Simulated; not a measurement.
# Response to strain in ZnSiP2

Take ZnSiP2 in the chalcopyrite structure (space group I-42d, No. 122; a = 5.3531 Å, c = 10.4452 Å) as the base. Axes: x, y, z lie along a, b, c of the conventional cell.

Strains are applied to the cell and any free atomic positions relax.

Method: PBEsol, spin-orbit coupling left out.

| uniaxial strain ε_zz (%) | band gap (eV) |
|---|---|
| -3 | 0.87 |
| -2.25 | 0.94 |
| -1.5 | 1.02 |
| -0.75 | ? |
| 0 | 1.16 |

Question: Fit E_g = E₀ + Dε (ε in %) to the rows shown and predict the withheld row.

Answer: Least squares on the printed values gives E₀ = 1.16 eV, D = 97.1 meV per % of strain (largest residual 0.00 eV); this predicts 1.09 eV, and the run gives 1.09 eV, in agreement.

Stability against distortions was not tested.
